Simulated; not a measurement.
System: spinel GeNi₂O₄. Method: PBEsol-D3(BJ) (PAW). The runs warned that an interatomic distance lies near a switch of the dispersion term, which can move the cell.

Numerical settings: plane-wave cutoff 520 eV, 12×12×12 k mesh, Fermi–Dirac smearing 0.05 eV, spin-polarised start, scalar-relativistic PAW data made under PBE.

Properties against volume:

```csv
V (Å³/atom),P (GPa),direct gap at Γ (eV),smallest gap on the k mesh (eV)
9.342,9.68,1.264,0.606
9.537,4.63,1.200,0.616
9.731,0.01,1.139,0.625
9.926,-4.17,1.078,0.631
10.121,-7.91,1.021,0.637
```

The fundamental gap (0.62 eV at the equilibrium volume, on the SCF mesh) lies elsewhere than Γ–Γ.

Note: the magnetic order (ferromagnetic) was assumed, not searched for or taken from measurement; the relaxation could not lower the start's symmetry, so the cell can be a saddle point above a distorted one.

Spin–orbit coupling is not included.
